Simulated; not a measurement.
# Response to strain in SrO

The parent structure is SrO in the rock salt structure (space group Fm-3m, No. 225; a = 5.1222 Å).

Strains are applied to the cell and any free atomic positions relax.

Computed with PBEsol/PAW, scalar-relativistic without spin-orbit coupling.

```
isotropic strain (%)  pressure (GPa)
--------------------  --------------
-4.77                           19.2
0                                0.0
1.33                            -3.4
1.63                               ?
2.6                             -6.1
4.38                            -9.0
```

Q: Fit P = P₀ − Bδ + Cδ² with δ = (1 + ε)³ − 1 to the rows shown and predict the withheld row.

A: Least squares on the printed values gives P₀ = 0.2 GPa, B = 103 GPa, C = 265 GPa (largest residual 0.2 GPa); this predicts -4.2 GPa, and the run gives -4.1 GPa, in agreement.

No phonon test of stability was made.
